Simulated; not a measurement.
Data:

```
BeTe
1.0
    3.94622     0.00000     0.00000
    1.97311     3.41753     0.00000
    1.97311    -1.13918     3.24143
Be Te
1 1
Direct
  0.99948   0.00026   0.00078
  0.50052   0.24974   0.74922
```

No spin polarisation.

Level of theory: PBEsol, no SOC. Γ-centred 10×10×10 mesh, Fermi–Dirac width 0.05 eV.

Question: Estimate the mean in-plane stress (compression positive).

Answer: +0.6 GPa.

Question: Predict the valence-band top at Γ (three highest levels, from the VBM).

Answer: 0.00, 0.00, -0.05 eV.

Spin-orbit coupling, missing from the scalar runs, can matter with Te. The levels and masses belong to the bands next to the band gap. The cells carry an imposed strain or load. No phonon test of stability was made. The cell was made from BeTe in the zinc blende structure (space group F-43m, No. 216) by this change: biaxial strain −0.42 %, plane normal [111], relaxed out of plane.
